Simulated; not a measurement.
**What 5 layers does to hypothetical fluorite HfSi2**

Base system: HfSi2 in the fluorite structure (space group Fm-3m, No. 225; a = 6.183 Å; a hypothetical phase, not in the database extracts checked). Axes: x, y, z lie along the cube axes.

Perturbation: a free-standing slab of 5 layers (15 atoms, 3 a layer) is cut normal to [111], with 15 Å of vacuum and the in-plane cell held at bulk.

Level of theory: PBEsol (PAW; 420 eV plane waves; without spin-orbit coupling). k-mesh 12×12×1 (Γ-centred); smearing 0.05 eV (Fermi–Dirac), for the changed cell.

The layer's space group (with vacuum) amounts to P-3m1 (No. 164) and the shortest interatomic distance drops by 0.096 Å, from 2.677 Å to 2.581 Å. The slab does not keep the fluorite arrangement: atoms move by up to 2.0 Å as it relaxes, and Si atoms come as close as 2.60 Å to each other. The band gap is still zero and the thickness between the outermost nuclei is 13.79 Å.

Cost of the whole job for the changed cell (relaxation, final SCF and bands): about 29 core-minutes (a rough figure).

Whether these cells are dynamically stable was not tested. The final runs are not spin-polarised.
